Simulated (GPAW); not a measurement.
Input and output of a self-consistent single point for ZnS (P6_3mc, 8 atoms in the cell) (GPAW).

Method of the run: PBE, GPAW PAW datasets PBE (gpaw-data 1.0.1) (plane waves; GPAW).

The change in words: lattice scaled by 1.03; ecut: 800 eV → 480 eV. Reference geometry:
```yaml
crystal:
  lattice:
    - [3.80895, 0.00000, 0.00000]
    - [-1.90447, 3.29865, 0.00000]
    - [0.00000, 0.00000, 12.45260]
  atoms:
    - { symbol: Zn, position: [0.66667, 0.33333, 0.74993] }
    - { symbol: Zn, position: [0.33333, 0.66667, 0.24993] }
    - { symbol: Zn, position: [0.00000, 0.00000, 0.50000] }
    - { symbol: Zn, position: [0.00000, 0.00000, 0.00000] }
    - { symbol: S, position: [0.66667, 0.33333, 0.93773] }
    - { symbol: S, position: [0.33333, 0.66667, 0.43773] }
    - { symbol: S, position: [0.00000, 0.00000, 0.68734] }
    - { symbol: S, position: [0.00000, 0.00000, 0.18734] }
```

Reference input (self-consistent single point, DFT PBE, plane waves, GPAW PAW datasets PBE (gpaw-data 1.0.1)): mode = pw; ecut = 800 eV; xc = PBE; kpts = 5 5 2; mesh shift (steps) = 0.5 0.5 0.5; occupations.name = methfessel-paxton; occupations.width = 0.01 eV; occupations.order = 0; nbands = -8; convergence.forces = 0.001 eV/Å; convergence.bands = -6; symmetry.symmorphic = false. This run's input differs from it in these lines:

```diff
@@ -6,5 +6,5 @@
 atoms = Atoms(['Zn', 'Zn', 'Zn', 'Zn', 'S', 'S', 'S', 'S'],
-              cell=[[3.808950, 0.000000, 0.000000],
-                    [-1.904475, 3.298647, 0.000000],
-                    [0.000000, 0.000000, 12.452600]],
+              cell=[[3.923218, 0.000000, 0.000000],
+                    [-1.961609, 3.397606, 0.000000],
+                    [0.000000, 0.000000, 12.826178]],
               scaled_positions=[[0.666667, 0.333333, 0.749930],
@@ -19,3 +19,3 @@
 
-calc = GPAW(mode={'name': 'pw', 'ecut': 800},
+calc = GPAW(mode={'name': 'pw', 'ecut': 480},
             xc='PBE',
```

The program printed (abridged):

```
     iter     time        total  log10-change:
                         energy   eigst   dens  force
iter:   1 --:--:--   -28.371776   +0.66
iter:   2 --:--:--   -28.537996   +0.15  -1.15
iter:   3 --:--:--   -27.596560   -0.91  -1.19
iter:   4 --:--:--   -27.587645   -1.28  -1.44
iter:   5 --:--:--   -27.655713   -1.65  -1.59
iter:   6 --:--:--   -27.596190   -2.69  -2.28
iter:   7 --:--:--   -27.698946   -2.43  -2.54
iter:   8 --:--:--   -27.554641   -1.97  -2.30
iter:   9 --:--:--   -27.558642   -2.58  -3.02
iter:  10 --:--:--   -27.557500c  -3.54  -3.09
iter:  11 --:--:--   -27.557213c  -4.33  -3.25
   [... lines left out ...]
iter:  21 --:--:--   -27.556572c  -5.19  -3.97
iter:  22 --:--:--   -27.556692c  -4.82  -4.01c
iter:  23 --:--:--   -27.556565c  -5.07  -3.81
iter:  24 --:--:--   -27.556569c  -5.82  -4.24c
iter:  25 --:--:--   -27.556578c  -5.62  -4.29c
iter:  26 --:--:--   -27.556569c  -5.71  -4.19c
iter:  27 --:--:--   -27.556572c  -6.56  -4.52c
iter:  28 --:--:--   -27.556574c  -5.57  -4.47c
iter:  29 --:--:--   -27.556566c  -6.31  -4.44c
iter:  30 --:--:--   -27.556571c  -6.25  -4.84c
iter:  31 --:--:--   -27.556566c  -6.48  -4.54c
iter:  32 --:--:--   -27.556566c  -7.42c -5.09c
iter:  33 --:--:--   -27.556566c  -7.56c -5.14c -3.18c
Converged after 33 iterations.

Dipole moment: (0.000000, -0.000000, 6.702618) |e|*Ang

Energy contributions relative to reference atoms: (reference = -238875.786202)

Kinetic:        +29.384824
Potential:      -26.176132
External:        +0.000000
XC:             -30.915739
Entropy (-ST):   +0.000000
Local:           +0.150480
SIC:             +0.000000
--------------------------
Free energy:    -27.556566
Extrapolated:   -27.556566

Showing only first 2 kpts
 Kpt  Band  Eigenvalues  Occupancy
  0    34      2.72659    2.00000
  0    35      2.81217    2.00000
  0    36      5.50400    0.00000
  0    37      6.35509    0.00000

  1    34      2.58498    2.00000
  1    35      2.62812    2.00000
  1    36      6.07784    0.00000
  1    37      6.79770    0.00000

Fermi level: 3.72591

Gap: 2.692 eV
Transition (v -> c):
   [... lines left out ...]
  2 Zn    0.00000   -0.00000   -0.00401
  3 Zn    0.00000   -0.00000   -0.00401
  4 S     0.00000   -0.00000   -0.00376
  5 S     0.00000   -0.00000   -0.00376
  6 S    -0.00000    0.00000    0.00388
  7 S     0.00000    0.00000    0.00388

Stress tensor:
     0.023679    -0.000000     0.000000
    -0.000000     0.023679     0.000000
     0.000000     0.000000     0.023262
Stress (GPa, Voigt): [ 3.7938  3.7938  3.7269  0.      0.     -0.    ]
```

The run converged in 33 iterations. GPAW prints stress with tension positive. Against the reference run the free energy rises by 16.7 meV/atom, the largest force goes from 0.011 to 0.004 eV/Å and the gap on the mesh goes from 3.088 to 2.692 eV. The shifted mesh leaves out Γ, where ZnS has its direct gap, so both values are well above the true PBE band gaps.

At such cutoffs GPAW's stress carries a finite-basis (Pulay) error, which enters relaxed cells too; its log prints stress with tension positive.

The starting cell comes from a database of computed structures (which also holds hypothetical and non-ambient phases and stackings), without a prior relaxation at this level. For this run, on top of that: lattice scaled by 1.03.

Cost on one core of a shared machine: roughly 2 min.
